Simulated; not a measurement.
Data:

End structure of Co on monolayer 1H WS2, one in a 3x3 cell, started at the site 'over W at depth 1.6 Å':

```yaml
crystal:
  lattice:
    - [9.56220, 0.00000, 0.00000]
    - [-4.78110, 8.28111, 0.00000]
    - [0.00000, 0.00000, 22.50000]
  atoms:
    - { symbol: W, position: [0.10877, 0.22107, 0.49978] }
    - { symbol: W, position: [0.10721, 0.55554, 0.50001] }
    - { symbol: W, position: [0.10980, 0.89027, 0.50022] }
    - { symbol: W, position: [0.44465, 0.22472, 0.50002] }
    - { symbol: W, position: [0.44444, 0.55556, 0.50000] }
    - { symbol: W, position: [0.44294, 0.88957, 0.50012] }
    - { symbol: W, position: [0.77639, 0.22494, 0.50002] }
    - { symbol: W, position: [0.77676, 0.55732, 0.50043] }
    - { symbol: W, position: [0.77682, 0.89029, 0.50021] }
    - { symbol: S, position: [0.22724, 0.10947, 0.57273] }
    - { symbol: S, position: [0.22415, 0.45232, 0.57260] }
    - { symbol: S, position: [0.22037, 0.77832, 0.56971] }
    - { symbol: S, position: [0.55431, 0.11235, 0.56978] }
    - { symbol: S, position: [0.55479, 0.44569, 0.57023] }
    - { symbol: S, position: [0.55424, 0.77833, 0.56969] }
    - { symbol: S, position: [0.87864, 0.10969, 0.57275] }
    - { symbol: S, position: [0.88704, 0.44578, 0.57026] }
    - { symbol: S, position: [0.88821, 0.78015, 0.57022] }
    - { symbol: S, position: [0.22113, 0.11309, 0.43050] }
    - { symbol: S, position: [0.21987, 0.44366, 0.43100] }
    - { symbol: S, position: [0.22081, 0.77862, 0.43024] }
    - { symbol: S, position: [0.55402, 0.11173, 0.43007] }
    - { symbol: S, position: [0.55532, 0.44638, 0.43007] }
    - { symbol: S, position: [0.55413, 0.77868, 0.43024] }
    - { symbol: S, position: [0.88829, 0.11321, 0.43055] }
    - { symbol: S, position: [0.88722, 0.44643, 0.43006] }
    - { symbol: S, position: [0.88788, 0.77954, 0.43032] }
    - { symbol: Co, position: [0.10715, 0.21746, 0.61357] }
```

Model: 28-atom slab, 2x2x1 mesh, Fermi-Dirac 0.01 eV, dipole correction, 1 atoms held, the rest relaxed; no symmetry held; spin-polarised, ending with about 1.0 μB a cell; orders that need a larger cell were not tried, no spin-orbit, no U, no dispersion correction. At the end it is bonded to 3 S + W. In PBE it is, or lies within 0.03 eV of, the lowest of the starts that converged.

A negative adsorption energy means that the adsorbate is more stable on the surface than in its reference.

Question: Estimate the change of the step from the bottom to the top vacuum level, against the clean slab that PBE returns for this input.

Answer: -0.48 eV

Question: Estimate the adsorption energy against an atom of hcp Co, ferromagnetic that PBE returns for this input.

Answer: 2.64 eV
